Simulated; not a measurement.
**Cubic perovskite BaHfO3: elastic constant C44 by level of theory**

No measured value is used here.

```
level (code)     value (GPa)  cell (Å³/atom)
---------------  -----------  --------------
LDA             [?]           14.00
PBE            89.7           14.88
PBEsol          [?]           14.37
r²SCAN         99.0           14.58
HSE06          98.5           14.55
PBE0           98.9           14.55
```

### Question
What belongs in the gaps?

### Answer

- LDA, value (GPa): 95.9
- PBEsol, value (GPa): 92.4

Density-functional levels without +SOC have no spin–orbit coupling. Each level is taken at its own relaxed cell. Cutoffs differ between the levels. The program's density-functional and Hartree–Fock values are scalar-relativistic unless marked +SOC, with PAW data made under PBE.
